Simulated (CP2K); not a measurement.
A self-consistent single point of AlFe (P1, 2 atoms in the cell) with CP2K.

Method of the run: LDA (Pade form), GPW, DZVP-MOLOPT-SR-GTH basis, GTH-PADE potentials (GTH_POTENTIALS) run with CP2K.

```
CELL_PARAMETERS angstrom
      2.84551     0.00000     0.00000
      0.00000     2.84551     0.00000
      0.00000     0.00000     2.84551
ATOMIC_POSITIONS crystal
  Al 0.00287 0.99805 0.00256
  Fe 0.49713 0.50195 0.49744
```
Moments meant for the start (each program seeds them in its own way; μB, in the order of the atoms Al Fe): 0.0 4.0.

Reference input (self-consistent single point, DFT PBE, GPW, DZVP-MOLOPT-SR-GTH basis, GTH-PBE potentials (GTH_POTENTIALS)): UKS = T; CUTOFF = 600 Ry; REL_CUTOFF = 50 Ry; SMEAR/METHOD = GAUSSIAN; SIGMA = 0.136 eV; KPOINTS/SCHEME = MONKHORST-PACK 7 7 7; XC_FUNCTIONAL = PBE; Al/BASIS_SET = DZVP-MOLOPT-SR-GTH-q3; Al/POTENTIAL = GTH-PBE-q3; Fe/BASIS_SET = DZVP-MOLOPT-SR-GTH-q16; Fe/POTENTIAL = GTH-PBE-q16; MULTIPLICITY = 6. This run's input differs from it in these lines:

```diff
@@ -45,3 +45,3 @@
     &XC
-      &XC_FUNCTIONAL PBE
+      &XC_FUNCTIONAL PADE
       &END XC_FUNCTIONAL
@@ -77,3 +77,3 @@
       BASIS_SET DZVP-MOLOPT-SR-GTH-q3
-      POTENTIAL GTH-PBE-q3
+      POTENTIAL GTH-PADE-q3
     &END KIND
@@ -81,3 +81,3 @@
       BASIS_SET DZVP-MOLOPT-SR-GTH-q16
-      POTENTIAL GTH-PBE-q16
+      POTENTIAL GTH-PADE-q16
       MAGNETIZATION 4
```

Output (repeated stretches shortened):

```
 SCF WAVEFUNCTION OPTIMIZATION

  Step     Update method      Time    Convergence         Total energy    Change
     1 NoMix/Diag. 0.20E+00      -     0.88667915      -126.2413012916 -1.26E+02
     2 Broy./Diag. 0.20E+00      -     0.03311833      -127.0785710490 -8.37E-01
     3 Broy./Diag. 0.20E+00      -     0.22556757      -126.2016757216  8.77E-01
     4 Broy./Diag. 0.20E+00      -     0.12285974      -124.8607595069  1.34E+00
     5 Broy./Diag. 0.20E+00      -     0.03429872      -125.1983302902 -3.38E-01
     6 Broy./Diag. 0.20E+00      -     0.02388442      -125.1101096806  8.82E-02
   [... 57 lines left out ...]
    64 Broy./Diag. 0.20E+00      -     0.00000036      -125.6615525018 -2.81E-06
    65 Broy./Diag. 0.20E+00      -     0.00000177      -125.6615517921  7.10E-07
    66 Broy./Diag. 0.20E+00      -     0.00000057      -125.6615523902 -5.98E-07
    67 Broy./Diag. 0.20E+00      -     0.00000009      -125.6615536481 -1.26E-06
  *** SCF run converged in    67 steps ***

  Overlap energy of the core charge distribution:               0.00000000000006
  Self energy of the core charge distribution:               -206.24263665245761
  Core Hamiltonian energy:                                     57.34471491880316
  Hartree energy:                                              37.16821670218397
  Exchange-correlation energy:                                -13.93106866502159
  Smearing free energy correction:                             -0.00077995142014
  Fermi energy:                                                 0.41344418225969

  Total energy:                                              -125.66155364811202
  Total energy (extrapolated to sigma->0):                   -125.66116367240195

   [... lines left out ...]

 STRESS| Analytical stress tensor [bar]
 STRESS|                        x                   y                   z
 STRESS|      x       -6.65153953519E+04  -3.05413829278E+02   4.00723148403E+02
 STRESS|      y       -3.05413829278E+02  -6.63841727952E+04  -2.72509881720E+02
 STRESS|      z        4.00723148403E+02  -2.72509881720E+02  -6.64657744854E+04
 STRESS| 1/3 Trace                                            -6.64551142108E+04
```

The run converged in 67 iterations. Against the reference run the pressure goes from 5.22 to -6.65 GPa, the largest force goes from 0.243 to 0.196 eV/Å and the size of the net moment goes from 0.34 to 0.38 μB/atom.

The starting cell comes from a database of computed structures (which also holds hypothetical and non-ambient phases and stackings), without a prior relaxation at this level. Its atoms were displaced at random from the sites of space group no. 221. The moments shrank to a small part of their start, a low-spin state that need not be the lowest. Values carry the incompleteness of an atom-centred basis. With a pressure of about -7 GPa the cell is away from its equilibrium volume at this level.

Cost on one core of a shared machine: roughly 3 min.
